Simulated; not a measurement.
Take GaSe in the beta-GaS type structure (space group P6_3/mmc, No. 194; layered, stacked along the Cartesian z axis) as the base.

```
CELL_PARAMETERS angstrom
      3.75297     0.00000     0.00000
     -1.87649     3.25017     0.00000
      0.00000     0.00000    16.11763
ATOMIC_POSITIONS crystal
  Ga 0.33333 0.66667 0.17456
  Ga 0.66667 0.33333 0.67456
  Ga 0.66667 0.33333 0.82544
  Ga 0.33333 0.66667 0.32544
  Se 0.33333 0.66667 0.60266
  Se 0.66667 0.33333 0.10266
  Se 0.66667 0.33333 0.39734
  Se 0.33333 0.66667 0.89734
```

Level of theory: DFT with r2SCAN+rVV10, PAW potentials and a 500 eV plane-wave cutoff, scalar-relativistic without spin-orbit coupling, earlier PAW set.

Free-standing slabs (4 atom(s) a layer) normal to the stacking axis with 15 Å of vacuum; in-plane cell relaxed.

One change was made to it. Results:

The gap character amounts to indirect, K–Γ (90 % along) → Γ; the band gap rises by 0.39 eV (1.47 eV → 1.86 eV); the excess energy per area of both faces (slab less bulk energy over the cell's area: twice a surface energy) comes out as 0.25 J/m²; the electron mass (in plane) comes out as 0.15 mₑ (at Γ).

Problem. Which change produced these results?
A) 3 layers
B) 2 layers
C) 1 layer

Solution. A, 3 layers. For comparison, the band gap in the other runs: 2 layers gives 2.09 eV; 1 layer gives 2.59 eV.

Slab and bulk use different k-meshes, which limits the precision of the excess energy. Masses are band curvatures over ±0.01 Å⁻¹ around the edge. Whether these cells are dynamically stable was not tested. Labels are those of the standard path for the cell's own space group.
